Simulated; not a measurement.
Starting structure for the (111) surface of cubic BaSnO3 in its 1x1 cell (cut with top plane Sn, bottom plane Sn), relaxed from an ideal cut (the real face may reconstruct), outermost plane spacing 1.21 Å in the ideal cut (one of several cuts of this face), with 1 Sn a cell over the bulk's ratio.

```yaml
crystal:
  lattice:
    - [5.90572, 0.00000, 0.00000]
    - [-2.95286, 5.11450, 0.00000]
    - [0.00000, 0.00000, 28.50000]
  atoms:
    - { symbol: Sn, position: [0.66667, 0.33333, 0.28851] }
    - { symbol: Ba, position: [0.33333, 0.66667, 0.33081] }
    - { symbol: O, position: [0.33333, 0.16667, 0.33081] }
    - { symbol: O, position: [0.83333, 0.16667, 0.33081] }
    - { symbol: O, position: [0.83333, 0.66667, 0.33081] }
    - { symbol: Sn, position: [0.00000, 0.00000, 0.37311] }
    - { symbol: Ba, position: [0.66667, 0.33333, 0.41540] }
    - { symbol: O, position: [0.66667, 0.83333, 0.41540] }
    - { symbol: O, position: [0.16667, 0.83333, 0.41540] }
    - { symbol: O, position: [0.16667, 0.33333, 0.41540] }
    - { symbol: Sn, position: [0.33333, 0.66667, 0.45770] }
    - { symbol: Ba, position: [0.00000, 0.00000, 0.50000] }
    - { symbol: O, position: [0.00000, 0.50000, 0.50000] }
    - { symbol: O, position: [0.50000, 0.50000, 0.50000] }
    - { symbol: O, position: [0.50000, 0.00000, 0.50000] }
    - { symbol: Sn, position: [0.66667, 0.33333, 0.54230] }
    - { symbol: Ba, position: [0.33333, 0.66667, 0.58460] }
    - { symbol: O, position: [0.33333, 0.16667, 0.58460] }
    - { symbol: O, position: [0.83333, 0.16667, 0.58460] }
    - { symbol: O, position: [0.83333, 0.66667, 0.58460] }
    - { symbol: Sn, position: [0.00000, 0.00000, 0.62689] }
    - { symbol: Ba, position: [0.66667, 0.33333, 0.66919] }
    - { symbol: O, position: [0.66667, 0.83333, 0.66919] }
    - { symbol: O, position: [0.16667, 0.83333, 0.66919] }
    - { symbol: O, position: [0.16667, 0.33333, 0.66919] }
    - { symbol: Sn, position: [0.33333, 0.66667, 0.71149] }
```

Calculation: PBE (plane waves to 420 eV, PAW).

Model: 26-atom slab, Ba5O15Sn6, 12.1 Å thick at the start, 5x5x1 mesh, Fermi-Dirac 0.025 eV, dipole correction, all atoms relaxed; symmetry of the start imposed; no spin, no spin-orbit, no U.

Task: Which atoms move most when this structure relaxes, how far, and what energy is gained?

Result: the energy falls by 0.25 eV. Moves over a fifth of the largest (Å, atoms counted from 1):

| atom | Δx | Δy | Δz |
|---|---|---|---|
| Ba2 | 0.00 | 0.00 | 0.18 |
| Ba22 | 0.00 | 0.00 | -0.18 |
| Sn6 | 0.00 | 0.00 | -0.08 |
| Sn21 | 0.00 | 0.00 | 0.08 |
| O3 | 0.03 | 0.02 | 0.02 |
| O4 | -0.03 | 0.02 | 0.02 |
| O5 | 0.00 | -0.03 | 0.02 |
| O23 | -0.03 | -0.02 | -0.02 |
| O24 | 0.03 | -0.02 | -0.02 |
| O25 | 0.00 | 0.03 | -0.02 |

Path of the relaxation:

```json
[
 {"step": "1", "E − E_final (eV)": "0.250", "largest force component (eV/Å)": "1.000"},
 {"step": "2", "E − E_final (eV)": "0.067", "largest force component (eV/Å)": "1.059"},
 {"step": "3", "E − E_final (eV)": "0.031", "largest force component (eV/Å)": "0.408"},
 {"step": "4", "E − E_final (eV)": "0.001", "largest force component (eV/Å)": "0.086"},
 {"step": "5", "E − E_final (eV)": "0.000", "largest force component (eV/Å)": "0.035"},
 {"step": "6", "E − E_final (eV)": "0.000", "largest force component (eV/Å)": "0.005"}
]
```
